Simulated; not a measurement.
Formation energies of neutral defects against the elements (graphite for carbon, diatomic gases, S8), in zinc-blende BP (eV), each at one geometry relaxed with PBE and evaluated with PBE, r2SCAN. Set-up: 64-site cell; 2×2×2 shifted k-points; no spin–orbit coupling; no Hubbard U; energies good to tenths of an eV. Neutral Si on the B site is a donor whose extra electron sits in the host's conduction band, with no correction for band filling.

```csv
defect,PBE,r2SCAN
In on the B site,4.61,4.45
Sn on the P site,3.90,3.90
Ti on the B site,4.03,3.90
Ga on the B site,2.09,1.92
Si on the B site,2.68,2.82
N on the P site,1.38,1.53
```

PBE less r2SCAN: over the 6 rows with both numbers (drawn at random from the settled rows of this host; unsettled states are left out), mean 0.03 eV, median 0.07 eV, mean size 0.13 eV, from -0.15 to 0.17 eV.
